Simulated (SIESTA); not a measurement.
## How far to go with the k-point mesh: a (110) slab of BP (cut from a parent of space group no. 216; 8 atoms in the cell)

```yaml
crystal:
  lattice:
    - [4.56270, 0.00000, 0.00000]
    - [0.00000, 3.22632, 0.00000]
    - [0.00000, 0.00000, 18.83939]
  atoms:
    - { symbol: B, position: [0.00000, 0.75000, 0.45719] }
    - { symbol: B, position: [0.50000, 0.25000, 0.37156] }
    - { symbol: B, position: [0.00000, 0.75000, 0.62844] }
    - { symbol: B, position: [0.50000, 0.25000, 0.54281] }
    - { symbol: P, position: [0.25000, 0.75000, 0.37156] }
    - { symbol: P, position: [0.75000, 0.25000, 0.45719] }
    - { symbol: P, position: [0.25000, 0.75000, 0.54281] }
    - { symbol: P, position: [0.75000, 0.25000, 0.62844] }
```

Computed with GGA PBE, numerical atomic orbitals DZP, PseudoDojo PBE standard norm-conserving potentials (rewritten from UPF to PSML) (SIESTA).

Base settings: XC.functional = GGA; XC.authors = PBE; potentials = PseudoDojo PBE standard; PAO.BasisSize = DZP; PAO.EnergyShift = 0.01 Ry; MeshCutoff = 300 Ry; kgrid.MonkhorstPack = 3 3 1; OccupationFunction = FD; ElectronicTemperature = 0.05 eV; MaxSCFIterations = 150.

Only quantities that move along the ladder and can be compared are tabulated.

Core times come from one kind of shared machine, to one figure; runs under 30 s give none.

The starting cell has typed, rounded lattice constants, without a prior relaxation at this level. The slab is cut from that crystal, and its faces are unrelaxed. Its lattice was rescaled by up to half a per cent. Spin polarisation is off, though cut faces can carry moments; the slab shows no gap. Values carry the incompleteness of an atom-centred basis. In the base run, forces exceed 1 eV/Å. Without a gap this mesh is coarse (it stands for a supercell whose shortest in-plane vector is 10 Å).

Steps (kgrid.MonkhorstPack): 2 2 1; 2 3 1; 3 3 1; 3 4 1; 4 5 1; 4 6 1; 5 6 1; 5 8 1; 6 9 1; 7 10 1; 9 12 1; 10 14 1; 12 16 1; 14 19 1; 16 22 1; 19 26 1.

What is the coarsest kgrid.MonkhorstPack that holds the free energy within 1 meV/atom of the last step, with all finer ones?

5 8 1; the step before is off by 1.5 meV/atom.

What is the coarsest kgrid.MonkhorstPack that holds the forces within 0.005 eV/Å of the last step, with all finer ones?

9 12 1; the step before is off by 0.006 eV/Å.

```tsv
kgrid.MonkhorstPack	free energy less the last step's (meV/atom)	largest difference of a force vector from the last step's (eV/Å)	core time / last (rough)
2 2 1	234.78	0.340	0.5
2 3 1	60.88	0.247	–
3 3 1	52.51	0.290	0.5
3 4 1	16.40	0.058	0.4
4 5 1	3.92	0.091	–
4 6 1	1.69	0.033	0.5
5 6 1	1.54	0.036	–
5 8 1	0.16	0.011	0.5
6 9 1	0.05	0.007	0.4
7 10 1	-0.04	0.006	0.4
9 12 1	-0.08	0.004	–
10 14 1	-0.06	0.003	0.4
12 16 1	0.00	0.003	0.4
14 19 1	0.01	0.003	0.5
16 22 1	0.01	0.001	0.4
19 26 1	0.00	0.000	1
```
